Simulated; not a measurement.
## Relaxation of cell and atoms of ZnTe (F-43m, 2 atoms in the cell) at several settings

```xyz
2
Lattice="0.0000 3.0846 3.0846 3.0846 0.0000 3.0846 3.0846 3.0846 0.0000" Properties=species:S:1:pos:R:3 pbc="T T T"
Zn     3.0846     3.0846     3.0846
Te     1.5423     1.5423     1.5423
```

Base: PBE, harder PAW files (source: dft). Its settings: basis.ecutwfc = 660 eV; kpoints.mp_grid.grid = 9 9 9; hamiltonian.xc = pbe; hamiltonian.pseudopotentials = {kind: paw, source: dft}; scf.occupations.method = fixed. Starting volume 29.35 Å³ per atom.

Each line gives the change from the base single point and the result:

- hamiltonian.xc: pbe → lda; relax: default → cell and atoms [DFT, LDA (PW92), plane waves, harder PAW files (source: dft) made with PBE]: pressure -0.01 GPa; final cell a = b = c = 4.240 Å, α = β = γ = 60.00°; final volume per atom 26.94 Å³; relaxation steps 5.
- relax: default → cell and atoms: pressure -0.05 GPa; final cell a = 4.3715 Å, b = 4.3715 Å, c = 4.3715 Å, α = 60.00°, β = 60.00°, γ = 60.00°; final volume per atom 29.54 Å³; relaxation steps 3; free energy against the base single point -0.1 meV/atom.

The starting cell comes from a database of computed structures (which also holds hypothetical and non-ambient phases and stackings), without a prior relaxation at this level. Its lattice was rescaled by a random factor within 2.5 % of one. The program's pressure includes its estimate of the finite-basis (Pulay) stress.

Left out of this page: 1 run of the series outside the window shown, repeating another row's setting, or not comparable.

Keys are those of the program.
